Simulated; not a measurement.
**Y2C (R-3m, No. 166): properties by level of theory**

| level (code) | lattice parameter a (Å) | c axis length (Å) |
|---|---|---|
| LDA | 3.525 | ___ |
| PBEsol | 3.563 | ___ |
| PBE-D3(BJ) | 3.575 | ___ |
| r²SCAN | 3.618 | 18.391 |
| r²SCAN-D4 | 3.610 | 18.318 |
| r²SCAN+rVV10 | 3.609 | 18.304 |

**Question.** What belongs in the gaps?

**Answer.** 
- LDA, c axis length (Å): 18.112
- PBEsol, c axis length (Å): 18.262
- PBE-D3(BJ), c axis length (Å): 18.131

The program's density-functional and Hartree–Fock values are scalar-relativistic unless marked +SOC, with PAW data made under PBE.

Static lattice: no zero-point or thermal effects.
